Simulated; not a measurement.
An input for Au-slab alone, frozen as in the stack:

Input:
```yaml
crystal:
  lattice:
    - [2.879219916, 0.0, 0.0]
    - [-1.439609958, 2.493477591, 0.0]
    - [0.0, 0.0, 34.251]
  atoms:
    - { symbol: Au, position: [0.0, 0.0, 0.52713688] }
    - { symbol: Au, position: [0.333333333, 0.666666667, 0.598435355] }
    - { symbol: Au, position: [0.666666667, 0.333333333, 0.668893664] }
    - { symbol: Au, position: [0.0, 0.0, 0.740287104] }
  symmetry: { detect: true }
basis:
  ecutwfc: 420
  ecutrho_ratio: 4
  xc_grid: 2
kpoints:
  mp_grid: { grid: [18, 18, 1] }
hamiltonian:
  xc: pbe
  dispersion: d3bj
  pseudopotentials: { kind: paw }
scf:
  n_extra_bands: 18
  occupations: { method: fermi_dirac, width: 0.05 }
output:
  forces: true
  eigenvalues: true
efield:
  axis: 3
  dipole_correction: true
```

Level of theory: PBE+D3(BJ) (plane waves to 420 eV, PAW). No spin–orbit coupling. Its k-point mesh 18×18×1, Fermi–Dirac width 0.05 eV. A dipole correction is on.

**Question.** What does the end of the output print (band table and long remarks left out, numbers rounded to eight decimals)?

**Answer.** 
```
SCF converged after 8 iterations
an eigenvalue changed by more than its tolerance at an iteration that met the thresholds in force, so the SCF went on 1 time …
Free energy (F): -52598.688633 eV
Harris-Foulkes:  -52598.688633 eV  (|F-HF|=3.27e-8)
Internal energy: -52598.675742 eV  (E = F + TS)
E sigma→0 (E₀):  -52598.682187 eV
Entropy (-TS):   -0.012891 eV (-3.223 meV/atom)
Fermi energy:    1.905270 eV
Dipole field:    D = -0.000066 V/Å  (p = -0.000089 e·Å, saw-weighted, corrected)
Work function:   Φ+ = 5.2283 eV   Φ− = 5.2261 eV
Levels:          The Fermi level and band energies are counted from a zero that moves with the ramp; work functions are not
--- Per-component energies (eV) ---
  E_band       = -2225.318651
  E_kinetic    = 2417.322973
  E_local      = -223955.067119  (includes V_loc(G=0)·N_el)
  E_nonlocal   = 297.358189
  E_hartree    = 110780.226934
  E_xc         = -910.147332
  E_vxc        = -1098.215892  (∫ρ·V_xc dr)
  E_paw        = -38827.308756  (= ΣΔE_a)
  E_vpaw       = -1447.195838  (= ΣTr[D̂ρ^β])
  E_aug_tail   = 0.005790  (compensation charges beyond the density's cutoff)
  E_efield     = 0.000000  (sawtooth field / dipole correction)
  E_vefield    = -0.000004  (∫n·V_field dr)
  E_ewald      = 97600.916181
  E_disp       = -1.982602  (pairwise vdW)
  E_smearing   = -0.012891  (= −TS)
  E_closure    = 0.000000  (closes the sum)
  Σ components = -52598.688633   (vs F -52598.688633, Δ=0.00e0)
--- Forces (eV/Å), atoms counted from 1 ---
  atom   1  Au     0.00000000     0.00000000    -0.02086156
  atom   2  Au     0.00000000     0.00000000     0.10988286
  atom   3  Au    0.00000000    0.00000000    -0.09963277
  atom   4  Au     0.00000000    0.00000000     0.01061084
  max |Σ_I F_I| component: 6.33e-7 eV/Å
```

Cost: about 40 core-seconds (a rough figure).
